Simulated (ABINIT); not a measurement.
## Worked example: self-consistent single point of As (P-1, 2 atoms in the cell) in ABINIT

Level of theory: PBE, PAW (JTH v2.0 PBE PAW) (plane waves; ABINIT).

The input file:

```
# As, JTH v2.0 PBE PAW
pp_dirpath "./"
pseudos "As.GGA_PBE-JTH.xml"
acell 8.1107939026 8.1107939026 8.1107936608
rprim
         0.4374159628    0.2525421845    0.8630699396
        -0.4374159628    0.2525421845    0.8630699396
         0.0000000000   -0.5050843841    0.8630699653
natom 2
ntypat 1
znucl 33
typat 1 1
xred
         0.2157810000    0.2254570000    0.2270620000
         0.7842190000    0.7745430000    0.7729380000
ecut 20
pawecutdg 40
pawxcdev 0
occopt 3
tsmear 0.00367493
nband 21
kptopt 1
ngkpt 7 7 7
nshiftk 1
shiftk 0 0 0
nstep 80
tolvrs 1.0e-10
prtwf 0
prtden 0
prtvol 1
```

The program printed (abridged):

```
 Symmetries : space group P-1 (#  2); Bravais aP (primitive triclinic)

 -outvars: echo values of preprocessed input variables --------
            acell      8.1107939026E+00  8.1107939026E+00  8.1107936608E+00 Bohr
             ecut      2.00000000E+01 Hartree
              ixc     -101130
         kptrlatt        7    0    0      0    7    0      0    0    7
          kptrlen      4.96690643E+01
            natom           2
            nband          21
            ngfft          36      36      36
          ngfftdg          48      48      48
             nkpt         172
            nstep          80
             nsym           2
           ntypat           1
           occopt           3
        pawecutdg      4.00000000E+01 Hartree
         pawxcdev           0
            rprim      4.3741596280E-01  2.5254218450E-01  8.6306993960E-01
                      -4.3741596280E-01  2.5254218450E-01  8.6306993960E-01
                       0.0000000000E+00 -5.0508438410E-01  8.6306996530E-01
          spgroup           2
           tolvrs      1.00000000E-10
           tsmear      3.67493000E-03 Hartree
            typat      1  1
           useylm           1
             xred      2.1578100000E-01  2.2545700000E-01  2.2706200000E-01
                       7.8421900000E-01  7.7454300000E-01  7.7293800000E-01
            znucl       33.00000

== DATASET  1 ==================================================================

 Real(R)+Recip(G) space primitive vectors, cartesian coordinates (Bohr,Bohr^-1):
 R(1)=  3.5477907  2.0483176  7.0001824  G(1)=  0.1409328  0.0813676  0.0476178
 R(2)= -3.5477907  2.0483176  7.0001824  G(2)= -0.1409328  0.0813676  0.0476178
 R(3)=  0.0000000 -4.0966352  7.0001824  G(3)=  0.0000000 -0.1627352  0.0476178
 Unit cell volume ucvol=  3.0522205E+02 bohr^3
 Angles (23,13,12)=  5.18782449E+01  5.18782449E+01  5.18782505E+01 degrees

 Coarse grid specifications (used for wave-functions):

 getcut: wavevector=  0.0000  0.0000  0.0000  ngfft=  36  36  36
         ecut(hartree)=     20.000   => boxcut(ratio)=   2.20485

 Fine grid specifications (used for densities):

 getcut: wavevector=  0.0000  0.0000  0.0000  ngfft=  48  48  48
         ecut(hartree)=     40.000   => boxcut(ratio)=   2.07880

   1.40610127E+03                                ecore*ucvol(ha*bohr**3)

 newkpt: prtvol=0 or 1, do not print more k-points.
_setup2: Arith. and geom. avg. npw (full set) are    1303.741    1303.727

--- !BeginCycle
solver: {iscf: 17, nstep: 80, nline: 4, wfoptalg: 10, }
tolerances: {tolvrs: 1.00E-10, }
...

     iter   Etot(hartree)      deltaE(h)  residm     nres2
 ETOT  1  -225.96327554683    -2.260E+02 8.885E+01 2.932E+00
 ETOT  2  -227.74466529109    -1.781E+00 4.290E-02 2.364E+00
 ETOT  3  -227.74170800583     2.957E-03 1.366E-02 8.917E-01
 ETOT  4  -227.73901931597     2.689E-03 9.626E-03 3.558E-02
 ETOT  5  -227.73896253605     5.678E-05 2.664E-03 2.803E-03
 ETOT  6  -227.73898020281    -1.767E-05 4.160E-03 3.208E-04
   [... 3 lines left out ...]
 ETOT 10  -227.73897869058    -9.572E-10 7.579E-05 9.248E-09
 ETOT 11  -227.73897869059    -7.560E-12 4.538E-05 3.343E-09
 ETOT 12  -227.73897869060    -6.054E-12 5.977E-05 4.330E-10
 ETOT 13  -227.73897869060    -6.253E-12 3.497E-05 1.038E-10
 ETOT 14  -227.73897869060     9.379E-13 5.206E-05 4.577E-12

 At SCF step   14       nres2   =  4.58E-12 < tolvrs=  1.00E-10 =>converged.

 Cartesian components of stress tensor (hartree/bohr^3)
  sigma(1 1)= -8.81661901E-05  sigma(3 2)= -2.67695719E-05
  sigma(2 2)= -1.12648478E-04  sigma(3 1)= -3.39930447E-05
  sigma(3 3)= -7.56424352E-05  sigma(2 1)=  1.51918840E-05

 ----iterations are completed or convergence reached----

 reduced coordinates (array xred) for    2 atoms
       0.215781000000      0.225457000000      0.227062000000
       0.784219000000      0.774543000000      0.772938000000
 cartesian forces (eV/Angstrom) at end:
    1      0.22323449582232     0.17654510344735     0.60818365723235
    2     -0.22323449582232    -0.17654510344735    -0.60818365723235
 frms,max,avg= 3.8768079E-01 6.0818366E-01   0.000E+00  0.000E+00  0.000E+00 e/A
 length scales=  8.110793902600  8.110793902600  8.110793660800 bohr
              =  4.292047276827  4.292047276827  4.292047148872 angstroms
 Fermi (or HOMO) energy (hartree) =   0.21735   Average Vxc (hartree)=  -0.35152
 Eigenvalues (hartree) for nkpt= 172  k points:
 kpt#   1, nband= 21, wtk=  0.00292, kpt=  0.0000  0.0000  0.0000 (reduced coord)
  -1.11730   -1.11706   -1.11566   -1.11559   -1.11426   -1.11310   -1.11292   -1.11248
  -1.11147   -1.11111   -0.33080   -0.01023    0.12260    0.13971    0.14984    0.26127
   0.30838    0.32182    0.47968    0.48853    0.50418
      occupation numbers for kpt#   1
   2.00000    2.00000    2.00000    2.00000    2.00000    2.00000    2.00000    2.00000
   2.00000    2.00000    2.00000    2.00000    2.00000    2.00000    2.00000    0.00001
   0.00000    0.00000    0.00000    0.00000    0.00000
 prteigrs : prtvol=0 or 1, do not print more k-points.

--- !EnergyTerms
comment             : Components of total free energy in Hartree
kinetic             :  7.78431999100742E+00
hartree             :  6.77904405126334E+01
xc                  : -4.27114675176352E+00
Ewald energy        : -1.16869094226504E+02
psp_core            :  4.60681424884090E+00
local_psp           : -1.83245990229359E+02
spherical_terms     : -3.53409018102597E+00
internal            : -2.27738746636171E+02
'-kT*entropy'       : -2.31813167017292E-04
total_energy        : -2.27738978449338E+02
total_energy_eV     : -6.19709276246920E+03
...

-Cartesian components of stress tensor (GPa)         [Pressure=  2.7112E+00 GPa]
- sigma(1 1)= -2.59393843E+00  sigma(3 2)= -7.87587864E-01
- sigma(2 2)= -3.31423208E+00  sigma(3 1)= -1.00010974E+00
- sigma(3 3)= -2.22547690E+00  sigma(2 1)=  4.46960584E-01

 Calculation completed.
```

The run converged in 14 iterations.

The starting cell comes from a database of computed structures (which also holds hypothetical and non-ambient phases and stackings), without a prior relaxation at this level. Its atoms were displaced at random from the sites of space group no. 166.

Cost on one core of a shared machine: roughly 10 min.
